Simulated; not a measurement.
MgB2, pressure series

Base system: MgB2 (space group P6/mmm, No. 191).

```
CELL_PARAMETERS angstrom
      3.06323     0.00000     0.00000
     -1.53161     2.65283     0.00000
      0.00000     0.00000     3.49987
ATOMIC_POSITIONS crystal
  Mg 0.00000 0.00000 0.00000
  B  0.66667 0.33333 0.50000
  B  0.33333 0.66667 0.50000
```

Cell and atoms are relaxed at each pressure.

Calculations: PBEsol (PAW; 420 eV plane waves; no spin-orbit coupling).

Notes on the quantities. enthalpy: H = E + PV relative to the base's energy.

```
variant               density       enthalpy  c/a ratio
-----------------  ----------  -------------  ---------
base               2.68 g/cm³              –      1.143
pressure −2 GPa    2.64 g/cm³  -0.12 eV/atom      1.146
pressure −1 GPa    2.66 g/cm³  -0.06 eV/atom      1.144
pressure 0.9 GPa   2.70 g/cm³  +0.05 eV/atom      1.141
pressure 2.1 GPa   2.72 g/cm³  +0.12 eV/atom      1.139
pressure 4.5 GPa   2.76 g/cm³  +0.26 eV/atom      1.135
pressure 9 GPa     2.83 g/cm³  +0.52 eV/atom      1.128
pressure 15 GPa    2.93 g/cm³  +0.85 eV/atom      1.120
pressure 22.5 GPa  3.03 g/cm³  +1.25 eV/atom      1.111
pressure 30 GPa    3.13 g/cm³  +1.63 eV/atom      1.102
```

Load acts through the strain it causes; cell and atoms are relaxed under it. Whether these cells are dynamically stable was not tested. Competing high-pressure phases were not computed. The final runs are not spin-polarised.
